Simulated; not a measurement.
A user runs the unnamed code on CoAg2SnTe4 (I-4, 8 atoms in the cell) and asks whether the run is sound. The aim is a self-consistent single point with DFT, PBE, plane waves, default PAW files.

This input was run:

Unnamed-code input:
```yaml
# CoAg2SnTe4
crystal:
  lattice:
    - [-3.20741900, 3.20741900, 6.42488500]
    - [3.20741900, -3.20741900, 6.42488500]
    - [3.20741900, 3.20741900, -6.42488500]
  atoms:
    - { symbol: Ag, position: [0.00000000, 0.00000000, 0.00000000] }
    - { symbol: Ag, position: [0.75000000, 0.25000000, 0.50000000] }
    - { symbol: Co, position: [0.25000000, 0.75000000, 0.50000000], spin: 3.0 }
    - { symbol: Sn, position: [0.50000000, 0.50000000, 0.00000000] }
    - { symbol: Te, position: [0.62900000, 0.62800000, 0.51300000] }
    - { symbol: Te, position: [0.11500000, 0.11600000, 0.48700000] }
    - { symbol: Te, position: [0.37200000, 0.88500000, 0.00100000] }
    - { symbol: Te, position: [0.88400000, 0.37100000, 0.99900000] }
basis:
  ecutrho_ratio: 1
kpoints:
  mp_grid: { grid: [3, 3, 3] }
hamiltonian:
  xc: pbe
  pseudopotentials: { kind: paw }
magnetization:
  spin_polarized: true
scf:
  occupations: { method: gaussian, width: 0.272 }
output:
  forces: true
  eigenvalues: true
  stress: true
```

Log, with long lists cut:

```
WARN basis.ecutwfc = 420 eV, the default
WARN basis.ecutrho_ratio = 1 (ecutrho = 420 eV) is below the records' recommended cutoff
settings of this run that can trade accuracy for cost: basis.ecutrho_ratio < 4. Do not mix this run's numbers with those of runs without the same settings …
WARN dft: RAYON_NUM_THREADS=1 ignored (pool sized by the plan → 1); use --threads N
Pseudopotentials: kind: paw
Pseudopotential: Ag, paw, valence charge 19
Pseudopotential: Co, paw, valence charge 17
Pseudopotential: Sn, paw, valence charge 14
Pseudopotential: Te, paw, valence charge 16
Crystal: 8 atoms, lattice volume = 264.385 Å³
Basis set: ecut = 420 eV, 5069 PW (Γ), exchange–correlation on 80×80×80 points (8 copies of the dense FFT grid, shifted against one another)
Bands: 82, of which v1, the nominal top of the filled ones, is band 67 counted from 1 (66 counted from 0)
Symmetry: 4 space group operations
Space group: I-4 (ITA 82), of the structure as read, at distance tolerance 6.4e-5 Å
Magnetic group: BNS 82.39 (UNI 699), of the structure as read, at distance tolerance 6.4e-5 Å
k-points: 6 of 27 (time reversal used)
Initial density: superposition of atomic densities (chi_scale 0.1, normalization cell)
Starting moments: Σ|m| = 3 μB on 1 of 8 sites
Initial wavefunctions: pseudopotential atomic-orbital guess
Eigensolver: davidson
Functional: x = pbe(κ = 0.804, μ = 0.2195149727645171), c = pbe(β = 0.06672455060314922)
SCF iter   1: F=—  HF=-54253.645803 eV  |F-HF|=—  |Δ(HF+E_count)|=         —  Δρ=4.01e-2 (↑1.42e-2 ↓4.01e-2)  dr2=5.87e0  dr2_m=9.55e-1  M=2.548 μB ∫|m|=3.863 μB  β_m=0.30  ethr=3.10e-3  ⟨swp⟩=6.8  Hψ=3732  notcnv=0
Mixer restart at iter 1: flushing history
all-band conjugate gradients solve this SCF's bands
preconditioner: auto → none
   [... lines left out ...]
SCF iter  17: F=—  HF=-54254.235412 eV  |F-HF|=—  |Δ(HF+E_count)|=   6.62e-9  Δρ=4.97e-6 (↑1.04e-6 ↓4.97e-6)  dr2=9.62e-8  dr2_m=1.08e-8  M=2.765 μB ∫|m|=4.133 μB  β_m=0.47  ethr=6.35e-11  ⟨swp⟩=2.0  Hψ=1473  notcnv=0  defer=94
SCF iter  18: F=-54254.235412 eV  HF=-54254.235412 eV  |F-HF|=1.88e-9  |Δ(HF+E_count)|=   1.95e-9  Δρ=1.48e-6 (↑5.04e-7 ↓1.48e-6)  dr2=6.24e-9  dr2_m=1.22e-9  M=2.765 μB ∫|m|=4.134 μB  ethr=6.35e-11  ⟨swp⟩=10.4  Hψ=4722  notcnv=0
SCF 1 converged in 18 iterations: F = -54254.235412 eV  dr2 = 6.24e-9
Magnetization: 2.7651 μB (67.8825 up, 65.1175 down)
Absolute magnetization: 4.1334 μB (∫|ρ↑−ρ↓|, with the PAW one-centre terms)
Spin contamination: 0.0890 ħ² per cell (⟨S²⟩ above its minimum at these occupations)
Per-site moments (μB) at R_I (Å): [(0.02355361285841889, 1.1360657643939474), (0.023514219951283676, 1.1360077989956447), (2.1975575554649995, 1.1390854550935114), (0.00440505912003128, 1.1754449502952555), (0.045930191564798474, [...]
Free energy (F): -54254.235412 eV
Internal energy: -54254.162749 eV  (E = F + TS)
E sigma→0 (E₀):  -54254.199081 eV
Entropy (-TS):   -0.072663 eV (-9.083 meV/atom)
Fermi energy:    7.498242 eV
--- Forces (eV/Å), atoms counted from 1 ---
   [... lines left out ...]
  P = ⅓ Tr σ = 3.7536 GPa (37.536 kbar)
  The stress holds the Pulay correction, which leaves out the density cutoff's part. Without it, at fixed plane waves, as pw.x and ABINIT print it …
settings of this run that can trade accuracy for cost: basis.ecutrho_ratio < 4. Do not mix this run's numbers with those of runs without the same settings …
```

Question: Is anything amiss in this input, and did it matter?

Answer: The run is not sound. The fault is a density cutoff or grid that is too coarse. The density and potential grid has to resolve products of orbitals and any augmentation charge. To fix it, restore the density cutoff. The run converged in 18 iterations without an error; against the sound input the free energy drops by 351 meV/atom, the pressure goes from -0.93 to 3.75 GPa, the largest force goes from 0.948 to 0.879 eV/Å and the size of the net moment hardly changes (0.34 to 0.35 μB/atom). The full log also holds (shortened here): “WARN basis.ecutrho_ratio = 1 (ecutrho = 420 eV) is below the records' recommended cutoff”. At a fixed set of plane waves, without the program's Pulay estimate, the pressure is 3.61 GPa against -0.97 GPa.

The sound input it was made from differs as follows (other fixes are possible):
```diff
-basis:
-  ecutrho_ratio: 1
```

With that input, the run converged in 16 iterations: free energy E − TS (on the zero of these files) -54251.4248 eV; Fermi level (on the code's own zero) 7.48 eV; pressure -0.93 GPa; largest force (vector length) 0.948 eV/Å; size of the cell's spin moment 2.75 μB (DFT, PBE, plane waves, default PAW files).

On the sound input: the starting cell was generated: these elements placed on a structure prototype, without a prior relaxation; it need not be a known phase or ordering of this composition. Spin-orbit coupling is off. With one magnetic atom in the cell only a parallel order is possible. The unnamed code's pressure includes its estimate of the finite-basis (Pulay) stress.
